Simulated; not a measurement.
# Report: zincblende BP (F-43m), hydrostatic pressure

Cell and atoms are relaxed with PBEsol to each stress (compression positive); bands and masses by PBEsol with spin-orbit coupling, rigid bands (plane waves, PAW).

```cif
data_B4P4
_chemical_formula_sum 'B4 P4'
_space_group_name_H-M_alt 'F-43m'
_space_group_IT_number 216
_space_group_name_Hall 'F -4 2 3'
_cell_length_a 4.52020
_cell_length_b 4.52020
_cell_length_c 4.52020
_cell_angle_alpha 90.000
_cell_angle_beta 90.000
_cell_angle_gamma 90.000
loop_
_atom_site_label
_atom_site_type_symbol
_atom_site_symmetry_multiplicity
_atom_site_Wyckoff_symbol
_atom_site_fract_x
_atom_site_fract_y
_atom_site_fract_z
_atom_site_occupancy
B1 B 4 a 0.00000 0.00000 0.00000 1
P1 P 4 d 0.75000 0.75000 0.75000 1
```
(The calculation used a cell of 2 atoms; values per cell refer to that cell.)

```csv
stress (GPa),ln(V/V₀) (%),gap (eV),mean mₑ*
-2.00,1.21,1.117,0.33
0,0,1.102,0.33
2.00,-1.16,1.084,0.33
5.00,-2.80,1.061,0.33
10.00,-5.34,1.023,0.34
```

 Masses are conductivity masses at 300 K in electron masses, harmonic means over x, y and z.

Problem. Estimate the bulk modulus from the two loads next to zero.

Solution. B ≈ −Δp/Δln V = 4.00 GPa/2.37 % = 169 GPa (PBEsol), a mean over this interval.

Problem. How fast does the gap move on either side of zero load?

Solution. Under tension, (1.117 − 1.102) eV over -2.00 GPa ≈ -8 meV/GPa, or about 1.2 eV per unit ln V; under compression, (1.061 − 1.102) eV over 5.00 GPa = -8 meV/GPa, or about 1.5 eV per unit ln V. The two slopes part by less than 1 meV/GPa; gaps are resolved to about 0.01 eV, which allows 7 meV/GPa, so these rows don't tell them apart.

Masses are those of dilute carriers in rigid bands with one relaxation time, without polarons. Third decimals of gaps are kept for the arithmetic. Every relaxation keeps the zincblende phase (space group F-43m under this load), so a transition, a distortion that breaks the symmetry or fracture can't show.
